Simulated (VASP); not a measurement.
# ZnS: band gap against strain

ZnS (zinc blende, F-43m, 19.492 Å³/atom and stress up to 0.27 GPa in the relaxed cell, cube axes along x, y and z) under a strain ε along a cube axis (axis z), the other axes held. r2SCAN in VASP (plane waves, PAW), 480 eV, 10×10×10 Γ-centred mesh, Gaussian smearing 0.05 eV; ions are relaxed, or left where forces stay under 0.02 eV/Å, within the symmetry of each cell. Gaps are the smallest on the run's k-mesh, which can miss an edge that lies off it, without spin-orbit coupling; in all rows the valence edge lies at Γ and the conduction edge at Γ.

Here s stands for strain and Eg for gap.

| strain (%) | gap (eV) |
|---|---|
| -3.00 | ? |
| -1.50 | 2.766 |
| -1.00 | 2.754 |
| -0.50 | 2.742 |
| 0.00 | 2.731 |

Fit Eg against s with a straight line, and predict the withheld value at s = -3.00.

Means: s -0.75000, Eg 2.7483. About the means, the sum of products is -0.029250 and the sum of squares of s is 1.2500; the slope is their ratio. Least squares gives Eg = 2.7307 - 0.02340·s. Residuals (row less fit): 0.0002, -0.0001, -0.0004, 0.0003; standard error 0.0004 (degrees of freedom: 2). Over these rows the gap moves by -2.34 ± 0.03 eV per unit strain. At the withheld row, Eg = 2.7307 - 0.02340 × (-3.0) = 2.8009 eV. The calculation gives 2.803 eV, 0.0021 eV above the prediction (2.9 % of the range of Eg in the table). The row lies outside the fitted rows, so this is an extrapolation. The scatter of the fitted rows lies at the last printed digit.

Rows are the converged runs of the series near zero and its far end; series whose fitted rows scatter by over a few per cent of the range, as at a crossing or softening among them, aren't shown in this form, nor equations of state whose B0' disagrees with the runs' pressures. Most that stay on the fit to the last digits aren't either.
